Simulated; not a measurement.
Start of a relaxation of BaSnO3/KNbO3 cubic perovskite (001) superlattice Ba4K4Nb3Sn5O24 on BaSnO3, with like interfaces (KNbO3 held in this type, which need not be the stable form; untilted and non-polar, as the cell's symmetry holds it, where a distortion can lie lower):

```yaml
crystal:
  lattice:
    - [4.17602, 0.00000, 0.00000]
    - [0.00000, 4.17602, 0.00000]
    - [0.00000, 0.00000, 32.63724]
  atoms:
    - { symbol: Ba, position: [0.00000, 0.00000, 0.06398] }
    - { symbol: O, position: [0.50000, 0.50000, 0.06398] }
    - { symbol: Sn, position: [0.50000, 0.50000, 0.12795] }
    - { symbol: O, position: [0.50000, 0.00000, 0.12795] }
    - { symbol: O, position: [0.00000, 0.50000, 0.12795] }
    - { symbol: Ba, position: [0.00000, 0.00000, 0.19193] }
    - { symbol: O, position: [0.50000, 0.50000, 0.19193] }
    - { symbol: Sn, position: [0.50000, 0.50000, 0.25591] }
    - { symbol: O, position: [0.50000, 0.00000, 0.25591] }
    - { symbol: O, position: [0.00000, 0.50000, 0.25591] }
    - { symbol: Ba, position: [0.00000, 0.00000, 0.31988] }
    - { symbol: O, position: [0.50000, 0.50000, 0.31988] }
    - { symbol: Sn, position: [0.50000, 0.50000, 0.38386] }
    - { symbol: O, position: [0.50000, 0.00000, 0.38386] }
    - { symbol: O, position: [0.00000, 0.50000, 0.38386] }
    - { symbol: Ba, position: [0.00000, 0.00000, 0.44783] }
    - { symbol: O, position: [0.50000, 0.50000, 0.44783] }
    - { symbol: Sn, position: [0.50000, 0.50000, 0.51181] }
    - { symbol: O, position: [0.50000, 0.00000, 0.51181] }
    - { symbol: O, position: [0.00000, 0.50000, 0.51181] }
    - { symbol: K, position: [0.00000, 0.00000, 0.57410] }
    - { symbol: O, position: [0.50000, 0.50000, 0.57410] }
    - { symbol: Nb, position: [0.50000, 0.50000, 0.63470] }
    - { symbol: O, position: [0.50000, 0.00000, 0.63470] }
    - { symbol: O, position: [0.00000, 0.50000, 0.63470] }
    - { symbol: K, position: [0.00000, 0.00000, 0.69530] }
    - { symbol: O, position: [0.50000, 0.50000, 0.69530] }
    - { symbol: Nb, position: [0.50000, 0.50000, 0.75591] }
    - { symbol: O, position: [0.50000, 0.00000, 0.75591] }
    - { symbol: O, position: [0.00000, 0.50000, 0.75591] }
    - { symbol: K, position: [0.00000, 0.00000, 0.81651] }
    - { symbol: O, position: [0.50000, 0.50000, 0.81651] }
    - { symbol: Nb, position: [0.50000, 0.50000, 0.87711] }
    - { symbol: O, position: [0.50000, 0.00000, 0.87711] }
    - { symbol: O, position: [0.00000, 0.50000, 0.87711] }
    - { symbol: K, position: [0.00000, 0.00000, 0.93771] }
    - { symbol: O, position: [0.50000, 0.50000, 0.93771] }
    - { symbol: Sn, position: [0.50000, 0.50000, 0.00000] }
    - { symbol: O, position: [0.50000, 0.00000, 0.00000] }
    - { symbol: O, position: [0.00000, 0.50000, 0.00000] }
```

Calculation: PBE (plane waves to 420 eV, PAW). Scalar-relativistic, without spin–orbit coupling; the runs are not spin-polarised. Its k-point mesh 9×9×1, Fermi–Dirac width 0.05 eV.

Held fixed: cell quantities a, b, angles; free forces relaxed under 0.02 eV/Å.

**Question.** What does it relax into, and how much energy is released?

**Answer.** The energy falls by 0.257 eV, and the end has space group P4/mmm, which the start had and the run cannot lower.

```yaml
crystal:
  lattice:
    - [4.17602, 0.00000, 0.00000]
    - [0.00000, 4.17602, 0.00000]
    - [0.00000, 0.00000, 32.79256]
  atoms:
    - { symbol: Ba, position: [0.00000, 0.00000, 0.06380] }
    - { symbol: O, position: [0.50000, 0.50000, 0.06507] }
    - { symbol: Sn, position: [0.50000, 0.50000, 0.12834] }
    - { symbol: O, position: [0.50000, 0.00000, 0.12930] }
    - { symbol: O, position: [0.00000, 0.50000, 0.12930] }
    - { symbol: Ba, position: [0.00000, 0.00000, 0.19197] }
    - { symbol: O, position: [0.50000, 0.50000, 0.19230] }
    - { symbol: Sn, position: [0.50000, 0.50000, 0.25591] }
    - { symbol: O, position: [0.50000, 0.00000, 0.25591] }
    - { symbol: O, position: [0.00000, 0.50000, 0.25591] }
    - { symbol: Ba, position: [0.00000, 0.00000, 0.31984] }
    - { symbol: O, position: [0.50000, 0.50000, 0.31951] }
    - { symbol: Sn, position: [0.50000, 0.50000, 0.38347] }
    - { symbol: O, position: [0.50000, 0.00000, 0.38252] }
    - { symbol: O, position: [0.00000, 0.50000, 0.38252] }
    - { symbol: Ba, position: [0.00000, 0.00000, 0.44801] }
    - { symbol: O, position: [0.50000, 0.50000, 0.44674] }
    - { symbol: Sn, position: [0.50000, 0.50000, 0.51128] }
    - { symbol: O, position: [0.50000, 0.00000, 0.50838] }
    - { symbol: O, position: [0.00000, 0.50000, 0.50838] }
    - { symbol: K, position: [0.00000, 0.00000, 0.57248] }
    - { symbol: O, position: [0.50000, 0.50000, 0.57543] }
    - { symbol: Nb, position: [0.50000, 0.50000, 0.63369] }
    - { symbol: O, position: [0.50000, 0.00000, 0.63527] }
    - { symbol: O, position: [0.00000, 0.50000, 0.63527] }
    - { symbol: K, position: [0.00000, 0.00000, 0.69509] }
    - { symbol: O, position: [0.50000, 0.50000, 0.69575] }
    - { symbol: Nb, position: [0.50000, 0.50000, 0.75591] }
    - { symbol: O, position: [0.50000, 0.00000, 0.75591] }
    - { symbol: O, position: [0.00000, 0.50000, 0.75591] }
    - { symbol: K, position: [0.00000, 0.00000, 0.81672] }
    - { symbol: O, position: [0.50000, 0.50000, 0.81606] }
    - { symbol: Nb, position: [0.50000, 0.50000, 0.87812] }
    - { symbol: O, position: [0.50000, 0.00000, 0.87654] }
    - { symbol: O, position: [0.00000, 0.50000, 0.87654] }
    - { symbol: K, position: [0.00000, 0.00000, 0.93933] }
    - { symbol: O, position: [0.50000, 0.50000, 0.93638] }
    - { symbol: Sn, position: [0.50000, 0.50000, 0.00053] }
    - { symbol: O, position: [0.50000, 0.00000, 0.00343] }
    - { symbol: O, position: [0.00000, 0.50000, 0.00343] }
```
